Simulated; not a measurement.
Terminations of the (113) surface of silicon, measured from the surface '1 pair of surface atoms bonded, H on every dangling bond'. Atoms come from or go to: Cl: ½ Cl2(g), Ge: germanium, H: ½ H2(g), O: ½ O2(g), Si: silicon. ΔE is the energy of forming the row's surface from that one (negative: more stable at these reservoirs); the vacuum level's shift is aligned on the shared bottom. No zero-point or thermal terms. These are constructed structures in small cells; real faces may alloy, dewet or reconstruct in larger ones, and not all known structures of the face are among them. Slabs of about 17 Å, Fermi-Dirac smearing of 0.025 eV. Bottom of the slabs: built like the top, H on every dangling bond, free. Relaxed from the named starts with such symmetry as they have, on meshes of like density; energies extrapolated to zero smearing; spin only where a row says so; no spin-orbit coupling, no U. Brackets mark spin-polarised runs, whose order is one that fits the cell. Where a second, spin-polarised start was run, the lower counts. A dash marks a value that is undefined for that row (no clear gap, or no work function of a gapped slab) or was not read reliably on its mesh.

Computed with PBE (plane waves to 420 eV, PAW).

| surface | atoms added per 1x1 | ΔE per 1x1 (eV) | slab gap (eV) | shift of the vacuum level (eV) |
|---|---|---|---|---|
| 1 pair of surface atoms bonded, H on both atoms of one pair (paired Si at depth 0.0 Å) alone [spin, 2.0 μB a cell] | -1 H | ___ | 0.35 | 0.11 |
| 1 pair of surface atoms bonded, OH on every dangling bond | +2 O | -6.08 | 0.99 | 0.59 |
| 1 pair of surface atoms bonded, no caps | -2 H | ___ | 0.57 | 0.31 |
| 1 pair of surface atoms bonded, Ge on all atoms bonded under the surface atoms, H on every dangling bond | +2 Ge, -2 Si | ___ | 1.01 | -0.03 |
| 1 pair of surface atoms bonded, Ge on all surface atoms, Cl on every dangling bond | +2 Cl, +2 Ge, -2 H, -2 Si | ___ | ___ | 1.68 |
| 1 pair of surface atoms bonded, Ge on one of 4 atoms of the third shell, Cl on every dangling bond | +2 Cl, +0.5 Ge, -2 H, -0.5 Si | -2.91 | 0.99 | 1.13 |

**Question.** Complete the blanks.

**Answer.** 
- 1 pair of surface atoms bonded, H on both atoms of one pair (paired Si at depth 0.0 Å) alone [spin, 2.0 μB a cell], ΔE per 1x1 (eV): 1.10
- 1 pair of surface atoms bonded, no caps, ΔE per 1x1 (eV): 1.65
- 1 pair of surface atoms bonded, Ge on all atoms bonded under the surface atoms, H on every dangling bond, ΔE per 1x1 (eV): 0.10
- 1 pair of surface atoms bonded, Ge on all surface atoms, Cl on every dangling bond, ΔE per 1x1 (eV): -2.22
- 1 pair of surface atoms bonded, Ge on all surface atoms, Cl on every dangling bond, slab gap (eV): 0.97
